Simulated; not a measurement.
The parent structure is AgI in the rock salt structure (space group Fm-3m, No. 225; a model cell, its experimental status unchecked).

```xyz
2
Lattice="0.0000 3.0156 3.0156 3.0156 0.0000 3.0156 3.0156 3.0156 0.0000" Properties=species:S:1:pos:R:3 pbc="T T T"
Ag     3.0156     3.0156     3.0156
I      0.0000     0.0000     0.0000
```

Levels (PAW): PBE-D3(BJ) (420 eV, no spin-orbit coupling); HSE06 (420 eV, no SOC); PBE+SOC (420 eV, spin-orbit coupling included).

At the geometry relaxed with PBE-D3(BJ), these levels gave the following band gaps, in shuffled order: (a) 0.31 eV, (b) 1.68 eV, (c) 0.55 eV.

Problem. Match each gap to its level.

Solution. (a) PBE+SOC; (b) HSE06; (c) PBE-D3(BJ).

Single points use the geometry relaxed with PBE-D3(BJ). HSE06 was sampled on its mesh, a few special points and the semilocal edge points, so its gap is an upper bound. Differences between runs with and without spin-orbit coupling are approximate. With I present, leaving out spin-orbit coupling can change the band edges. No phonon test of stability was made. The base started in Pnma and relaxed to Fm-3m at this level. This is not the structure that AgI has at room temperature and ambient pressure.
